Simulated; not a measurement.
An input (HSE06, no spin-orbit coupling):

Input:
```yaml
crystal:
  lattice:
    - [3.2953428227, 0, 0]
    - [1.6476714113, 2.8538505986, 0]
    - [0, 0, 5.5688536439]
  atoms:
    - { symbol: B, position: [0.3333333333, 0.3333333333, 0.3735130434] }
    - { symbol: B, position: [0.6666666667, 0.6666666667, 0.8735130434] }
    - { symbol: As, position: [0.3333333333, 0.3333333333, 0.0014869566] }
    - { symbol: As, position: [0.6666666667, 0.6666666667, 0.5014869566] }
basis: { ecutwfc: 420, ecutrho_ratio: 4, xc_grid: 2, fft_grid_basis: typed }
kpoints: { mp_grid: { grid: [8, 8, 4] } }
hamiltonian:
  xc: hse06
  dispersion: none
  pseudopotentials: { kind: paw }
scf: { occupations: { method: fermi_dirac, width: 0.01 } }
output: { eigenvalues: true, eigenstates: { kpoints: [[0, 0, 0], [0.333333, 0.666667, 0], [0.5, 0.5, 0], [0.5, 0.5, 0.5]] } }
```

Question: Which symmetry and how many k-points will the program report, and about how many plane waves at Γ?

Answer: Space group P63mc (ITA 186) with 12 operations, k-points 30 of 256, and 1051 plane waves at Γ.

Single points use the geometry relaxed with PBEsol. HSE06 gaps are upper bounds (no full band path). The cells carry an imposed strain or load. Whether these cells are dynamically stable was not tested. The cell was made from BAs in the wurtzite structure (space group P6_3mc, No. 186; a cell from a computed database, its experimental status unchecked) by this change: biaxial strain −1.76 %, plane normal [001], relaxed out of plane. This is not the structure that BAs has at room temperature and ambient pressure.
